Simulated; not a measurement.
Electronic density of states of amorphous IGZO (In$_{9}$Ga$_{9}$Zn$_{9}$O$_{35}$), density 5.97 g/cm³, on a 2×2×2 Γ-centred mesh with a Gaussian width of 0.1 eV; energies count from the Fermi level. Cell and mesh are small, so fine structure isn't converged. The separate peaks from about -2 eV up to the Fermi level, and the empty stretches between them, come from the coarse mesh: they are the steep bottom of the conduction band caught at a few k-points, not defect levels in the gap. The numbers are results of PBE, scalar-relativistic without spin-orbit coupling (plane waves to 420 eV, PAW), not measurements. Sampling: a 2×2×2 Γ-centred mesh; Fermi-Dirac width 0.02 eV; no spin polarisation. The usual formal charges leave 2 electrons over, so the level spacing at the Fermi energy parts conduction-band states and isn't the band gap. The spare electrons fill the bottom of the conduction band, and the levels at the Fermi energy are partly filled.

It comes from a melt-quench run on a machine-learned potential (CHGNet), relaxed afterwards by DFT. O atoms were pushed apart under 1.9 Å during the dynamics, to hinder bonds among them. The hot cell started wider than the set density and was brought back towards it in steps. It is the lowest in DFT energy of 2 quenches. It is a model cell: composition and starting density were chosen by hand, and all elements were melted together. No dispersion term was used. Its density started from a set value of 5.97 and ended at 5.97 g/cm³. The simulated quench (nominally 320 K/ps over its main leg) is rapid and tends to freeze in more defects than a deposited or slowly cooled glass has. A cell of this size samples the disorder only roughly. The volume was held where the preparation left it, at a PBE pressure of -0.2 GPa (tension). Stress components on the final sampling reach 1.7 GPa. On a 2×2×2 Γ-centred mesh force components of up to 0.14 eV/Å stay, since the relaxation ran on the zone centre alone. Cycles of charging lowered its energy after that relaxation.

(E - EF (eV), states/(eV atom)): (-12.00, 0.00); (-11.90, 0.00); (-11.80, 0.00); (-11.70, 0.00); (-11.60, 0.00); (-11.50, 0.00); (-11.40, 0.00); (-11.30, 0.00); (-11.20, 0.00); (-11.10, 0.00); (-11.00, 0.00); (-10.90, 0.00); (-10.80, 0.00); (-10.70, 0.00); (-10.60, 0.00); (-10.50, 0.00); (-10.40, 0.00); (-10.30, 0.00); (-10.20, 0.00); (-10.10, 0.00); (-10.00, 0.00); (-9.90, 0.00); (-9.80, 0.00); (-9.70, 0.00); (-9.60, 0.00); (-9.50, 0.00); (-9.40, 0.00); (-9.30, 0.00); (-9.20, 0.00); (-9.10, 0.01); (-9.00, 0.07); (-8.90, 0.21); (-8.80, 0.30); (-8.70, 0.40); (-8.60, 0.45); (-8.50, 0.45); (-8.40, 0.44); (-8.30, 0.45); (-8.20, 0.53); (-8.10, 0.69); (-8.00, 0.71); (-7.90, 0.63); (-7.80, 0.63); (-7.70, 0.88); (-7.60, 1.06); (-7.50, 1.22); (-7.40, 1.44); (-7.30, 1.48); (-7.20, 1.34); (-7.10, 1.17); (-7.00, 1.18); (-6.90, 1.12); (-6.80, 0.97); (-6.70, 0.86); (-6.60, 0.80); (-6.50, 0.71); (-6.40, 0.67); (-6.30, 0.65); (-6.20, 0.64); (-6.10, 0.63); (-6.00, 0.64); (-5.90, 0.68); (-5.80, 0.62); (-5.70, 0.58); (-5.60, 0.54); (-5.50, 0.55); (-5.40, 0.58); (-5.30, 0.63); (-5.20, 0.66); (-5.10, 0.61); (-5.00, 0.61); (-4.90, 0.61); (-4.80, 0.68); (-4.70, 0.73); (-4.60, 0.71); (-4.50, 0.70); (-4.40, 0.72); (-4.30, 0.76); (-4.20, 0.79); (-4.10, 0.79); (-4.00, 0.79); (-3.90, 0.83); (-3.80, 0.88); (-3.70, 0.87); (-3.60, 0.87); (-3.50, 0.95); (-3.40, 0.98); (-3.30, 0.99); (-3.20, 0.96); (-3.10, 0.88); (-3.00, 0.81); (-2.90, 0.78); (-2.80, 0.71); (-2.70, 0.46); (-2.60, 0.35); (-2.50, 0.27); (-2.40, 0.07); (-2.30, 0.00); (-2.20, 0.00); (-2.10, 0.00); (-2.00, 0.02); (-1.90, 0.02); (-1.80, 0.00); (-1.70, 0.00); (-1.60, 0.00); (-1.50, 0.00); (-1.40, 0.00); (-1.30, 0.00); (-1.20, 0.00); (-1.10, 0.00); (-1.00, 0.00); (-0.90, 0.00); (-0.80, 0.00); (-0.70, 0.02); (-0.60, 0.08); (-0.50, 0.09); (-0.40, 0.04); (-0.30, 0.01); (-0.20, 0.00); (-0.10, 0.02); (0.00, 0.06); (0.10, 0.10); (0.20, 0.11); (0.30, 0.09); (0.40, 0.10); (0.50, 0.07); (0.60, 0.04); (0.70, 0.05); (0.80, 0.05); (0.90, 0.06); (1.00, 0.10); (1.10, 0.15); (1.20, 0.14); (1.30, 0.14); (1.40, 0.19); (1.50, 0.20); (1.60, 0.17); (1.70, 0.19); (1.80, 0.22); (1.90, 0.26); (2.00, 0.24); (2.10, 0.23); (2.20, 0.23); (2.30, 0.20); (2.40, 0.21); (2.50, 0.28); (2.60, 0.26); (2.70, 0.25); (2.80, 0.33); (2.90, 0.36); (3.00, 0.35); (3.10, 0.31); (3.20, 0.27); (3.30, 0.31); (3.40, 0.38); (3.50, 0.28); (3.60, 0.25); (3.70, 0.30); (3.80, 0.34); (3.90, 0.35); (4.00, 0.33); (4.10, 0.32); (4.20, 0.32); (4.30, 0.23); (4.40, 0.21); (4.50, 0.24); (4.60, 0.28); (4.70, 0.26); (4.80, 0.29); (4.90, 0.32); (5.00, 0.29); (5.10, 0.23); (5.20, 0.24); (5.30, 0.32); (5.40, 0.32); (5.50, 0.30); (5.60, 0.31); (5.70, 0.35); (5.80, 0.38)
